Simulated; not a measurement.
Start from CdF2 in the fluorite structure (space group Fm-3m, No. 225; a = 5.3840 Å). Axes: x, y, z lie along the cube axes.

The values are results of PBEsol, PAW, 420 eV (no spin-orbit coupling), not measurements.

Perturbation: the cell is compressed by 2.00 % along z with no lateral relaxation; the atoms relax in the strained cell.

Problem. Predict the stress tensor and what it implies for the stiffness.

Solution. Stress of the strained cell less that of the base (GPa, compression positive):
```
   1.53    0.00    0.00
   0.00    1.53    0.00
   0.00    0.00    3.82
```

Then −Δσ_ii/ε with ε = -0.0200 gives secant stiffness values (nonlinear terms included at this strain): C33 ≈ 191 GPa, C13 ≈ 76 GPa and C23 ≈ 76 GPa.

Whether these cells are dynamically stable was not tested.
